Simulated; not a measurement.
**By hand: surface energy of the P(010) slab, the mean of its two faces**

This concerns the surface energy of the P(010) slab, the mean of its two faces. Reaction: 8 P (black phosphorus) → cell A.

A: a slab of P (black phosphorus, Cmce) cut along (010), 8 atoms, rectangular cell of 3.32 × 4.16 Å (13.8 Å²), symmetry Pbcm within 0.02 Å, 7.2 Å thick under 16 Å of vacuum, in-plane vectors held at the crystal's; planes from bottom to top: P2 × 4, in two layers with no bond between them; all atoms within 0.5 Å of the crystal's sites, in a cell too small to show a reconstruction; spin state with PBE: run without spin.

Setting: static, neutral cells (PAW) whose structures rest at the PBE+D3(BJ) level. The program runs with its PAW set soft_1. Other levels take these structures. The lattices are those relaxed with PBE+D3(BJ), so at other levels the solids can be strained. A dispersion term (D3(BJ), or D4 for r2SCAN) was computed beside these levels and is taken off wherever the name lacks it. Space groups of crystals are read within 0.01 Å.

Total energies of the cells in eV, at zero smearing width. They compare only within one column; the weights balance every element.

```csv
cell,atoms,weight,PBE
A: P(010) slab,8,+1,-6045.09496
P (black phosphorus),4,−2,-3022.56285
```

PBE: (-6045.09496) − 2 × (-3022.56285) = 0.0307 eV; dividing by 2 × 13.819 Å² and converting at 16.022 J/m² per eV/Å² gives 0.02 J/m².
